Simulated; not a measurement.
# Response to strain in PtS2

Base system: PtS2 in the CdI2 type structure (space group P-3m1, No. 164; a = 3.560 Å, c = 4.382 Å; layered; relaxed with 0.1 eV smearing). Axes: x lies along a and z along c of the hexagonal cell.

At this level the layers sit much closer together than in real PtS2, and the cell is metallic where the real crystal is a semiconductor, so the response along c is that of this compressed cell.

Strains are applied to the cell with a held fixed, and any free atomic positions relax.

Computed with an electronic-structure code, PBEsol-D3(BJ), PAW, cutoff 420 eV, no spin-orbit coupling.

Notes on the quantities. energy relative to the base: free energy F.

```tsv
uniaxial strain ε_zz (%)	energy relative to the base (meV/atom)
-3	4.4
-2.5	?
-2	1.9
-1.5	1.0
-1	0.4
-0.5	0.1
0	0.0
```

Question: Fit ΔE = Aε² + Bε³ (ε in %) to the rows shown and predict the withheld row.

Answer: Least squares on the printed values gives A = 0.417 and B = -0.024 meV/atom (largest residual 0.0 meV/atom); this predicts 3.0 meV/atom, and the run gives 3.0 meV/atom, in agreement.

Stability against distortions was not tested. All final runs are without spin polarisation.
